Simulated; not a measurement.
# Generalised stacking-fault line: SiC (zinc blende, 3C), {100} plane, cut in the gap of 1.09 Å between C and Si layers, slip along 1/2<110> (one of the two unlike <110> directions of this polar plane)

These are PBE (plane waves to 420 eV, PAW) values and carry that method's errors.

One fault in a tilted periodic cell of 16 layers (17.519 Å high, held); atoms relax along the normal alone, which with the held height raises the peaks somewhat. Slip vector 3.097 Å long. k-points: Γ-centred 8×8×2 mesh; occupations: Fermi-Dirac, 0.050 eV; spin polarisation not allowed. No spin-orbit coupling.

```
fraction of slip | γ (mJ/m²)
    0.000 |  0
    0.083 | ## 365
    0.167 | ###### 1430
    0.250 | ############# 3076
    0.333 | ##################### 4983
    0.417 | ############################ 6448
    0.500 | ############################## 6966
    0.583 | ############################ 6448
    0.667 | ##################### 4983
    0.750 | ############# 3076
    0.833 | ###### 1430
    0.917 | ## 365
```

highest fault energy on the line: 6970 mJ/m² at 0.50 of the slip
inner minima (faults that can rest on this line): none on the points computed
steepest rise (ideal shear stress of rigid slip, from neighbouring points): 74 GPa
pressure of the held cell at the peak: 0.22 GPa
